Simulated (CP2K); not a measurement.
**Short convergence ladders for a (111) slab of ZrO2 (cut from a parent of space group no. 225; 6 atoms in the cell)**

```xyz
6
Lattice="3.6172 0.0000 0.0000 1.8086 3.1326 0.0000 0.0000 0.0000 18.4301" Properties=species:S:1:pos:R:3 pbc="T T T"
O      1.8086     1.0442     7.0000
O      0.0000     0.0000     8.4767
O      3.6172     2.0884     9.9534
O      1.8086     1.0442    11.4301
Zr     3.6172     2.0884     7.7383
Zr     0.0000     0.0000    10.6917
```

Base method: CP2K with PBE, GPW, DZVP-MOLOPT-SR-GTH basis, GTH-PBE potentials (GTH_POTENTIALS).

Base settings: CUTOFF = 500 Ry; REL_CUTOFF = 50 Ry; SMEAR/METHOD = FERMI_DIRAC; ELECTRONIC_TEMPERATURE = 116.05 K; KPOINTS/SCHEME = MONKHORST-PACK 4 4 1; GAMMA_CENTERED = T; XC_FUNCTIONAL = PBE; O/BASIS_SET = DZVP-MOLOPT-SR-GTH; O/POTENTIAL = GTH-PBE-q6; Zr/BASIS_SET = DZVP-MOLOPT-SR-GTH.

Core times come from one kind of shared machine, to one figure; runs under 30 s give none.

**The k-point mesh**

Moved along: GAMMA_CENTERED.

Only quantities that move along the ladder and can be compared are tabulated.

```tsv
KPOINTS/SCHEME	free energy less the last step's (meV/atom)	largest difference of a force vector from the last step's (eV/Å)	gap on the mesh (eV)
MONKHORST-PACK 2 2 1	92.56	0.564	3.606
MONKHORST-PACK 4 4 1	0.05	0.005	3.714
MONKHORST-PACK 5 5 1	0.04	0.001	3.667
MONKHORST-PACK 7 7 1	0.00	0.000	3.675
MONKHORST-PACK 9 9 1	0.00	0.000	3.671
MONKHORST-PACK 12 12 1	0.00	0.000	3.670
MONKHORST-PACK 17 17 1	0.00	0.000	3.668
```

Coarsest KPOINTS/SCHEME that holds the free energy within 1 meV/atom of the last step, with all finer ones: MONKHORST-PACK 4 4 1; the step before is off by 93 meV/atom.

Coarsest KPOINTS/SCHEME that holds the forces within 0.02 eV/Å of the last step, with all finer ones: MONKHORST-PACK 4 4 1; the step before is off by 0.56 eV/Å.

The gap on the mesh jumps up and down from mesh to mesh; it is no smooth measure of convergence.

**The depth of the slab**

On the (111) slab of ZrO2 (cut from a parent of space group no. 225; 3 atoms in the cell), and deeper slabs.

Surface energy = (E_slab − N e_bulk)/2A, with e_bulk from the bulk crystal on its finest mesh (260 k-points); errors per atom of slab and bulk, whose meshes differ, grow with N.

The mesh stays at the base's, so the ladder's end is converged at best in this setting alone.

Only quantities that move along the ladder and can be compared are tabulated; forces are left out, as grid noise moves with the cell.

```csv
atoms,unrelaxed surface energy (J/m²),gap on the mesh (eV),core time / last (rough)
3,1.115,3.019,0.2
6,0.914,3.714,0.4
9,0.920,3.540,0.6
12,0.922,3.482,1
```

Smallest size that holds the gap on the mesh within 0.1 eV: not settled: the last two steps still differ by 0.058 eV, over half the tolerance, so the ladder does not show it.

Smallest size that holds the unrelaxed surface energy within 0.1 J/m² of the last step, with all finer ones: 6, at about 0.4 of the last step's time; the step before is off by 0.19 J/m².

On the base run: the starting cell has typed, rounded lattice constants, without a prior relaxation at this level. The slab is cut from that crystal, and its faces are unrelaxed. Its lattice was rescaled by up to half a per cent. Spin polarisation is off, though cut faces can carry moments; a gap of a slab can lie between surface states. Values carry the incompleteness of an atom-centred basis. In the base run, forces exceed 1 eV/Å.
